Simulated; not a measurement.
**How the equilibrium lattice constant a of MgF₂ (Pa-3, No. 205, 12 atoms in the cell; start mp-1746; a measured phase of this formula has another space group) moves with the method**

No measured value is used here.

```
level (code)         value (Å)
-------------------  ---------
LDA             4.868
PBE             5.015
PBEsol          4.954
PBE-D3(BJ)      4.977
r²SCAN          4.935
```

At all five levels the cell keeps the start's Pa-3 symmetry, so it can be a saddle point above a distorted one. Cutoffs differ between the levels. The program's density-functional and Hartree–Fock values are scalar-relativistic unless marked +SOC, with PAW data made under PBE.

A start named mp-… is a Materials Project structure, which need not be a measured phase.

The program is a code for electronic structure.
